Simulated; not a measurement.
A structure of C 3C slid on a shuffle plane off equilibrium:

```
CELL_PARAMETERS angstrom
      2.52547     0.00000     0.00000
     -1.26273     2.18712     0.00000
      0.00000     1.82260    12.37221
ATOMIC_POSITIONS crystal
  C  0.00000 0.00000 0.00000
  C  0.94792 0.89583 0.12500
  C  0.26389 0.52778 0.16667
  C  0.21181 0.42361 0.29167
  C  0.52778 0.05556 0.33333
  C  0.47569 0.95139 0.45833
  C  0.79167 0.58333 0.50000
  C  0.73958 0.47917 0.62500
  C  0.05556 0.11111 0.66667
  C  0.00347 0.00695 0.79167
  C  0.31945 0.63889 0.83333
  C  0.68403 0.36806 0.95833
```

Computed with PBE (plane waves to 420 eV, PAW). Spin–orbit coupling is left out. Its k-point mesh 9×9×2, Fermi–Dirac width 0.01 eV.

Q: What forces act on the atoms (eV/Å, in the order given)?

A: 
```json
[
 {"atom": "C1", "Fx": "0.000", "Fy": "-0.668", "Fz": "0.178"},
 {"atom": "C2", "Fx": "0.000", "Fy": "-0.142", "Fz": "0.394"},
 {"atom": "C3", "Fx": "0.000", "Fy": "-0.033", "Fz": "-0.102"},
 {"atom": "C4", "Fx": "0.000", "Fy": "-0.003", "Fz": "0.111"},
 {"atom": "C5", "Fx": "0.000", "Fy": "-0.002", "Fz": "-0.092"},
 {"atom": "C6", "Fx": "0.000", "Fy": "0.002", "Fz": "0.092"},
 {"atom": "C7", "Fx": "0.000", "Fy": "0.003", "Fz": "-0.111"},
 {"atom": "C8", "Fx": "0.000", "Fy": "0.033", "Fz": "0.102"},
 {"atom": "C9", "Fx": "0.000", "Fy": "0.142", "Fz": "-0.394"},
 {"atom": "C10", "Fx": "0.000", "Fy": "0.668", "Fz": "-0.178"},
 {"atom": "C11", "Fx": "0.000", "Fy": "-0.850", "Fz": "-3.137"},
 {"atom": "C12", "Fx": "0.000", "Fy": "0.850", "Fz": "3.137"}
]
```
